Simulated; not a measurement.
The reference is Nb in the bcc (W type) structure (space group Im-3m, No. 229; a = 3.3027 Å).

All numbers come from r2SCAN (PAW, scalar-relativistic without spin-orbit coupling).

Base values:

The lattice parameter a comes out as 3.303 Å.

The change: every Nb is replaced by Zr; the structure is relaxed again.

Tabulated Pauling electronegativity and covalent radius: Nb 1.60, 1.64 Å; Zr 1.33, 1.75 Å.

**Question.** How does this affect the lattice parameter a?

**Answer.** The lattice parameter a goes up by 0.277 Å (3.303 Å → 3.580 Å).

Whether these cells are dynamically stable was not tested. The final runs are not spin-polarised. This is not the structure that Zr has at room temperature and ambient pressure.
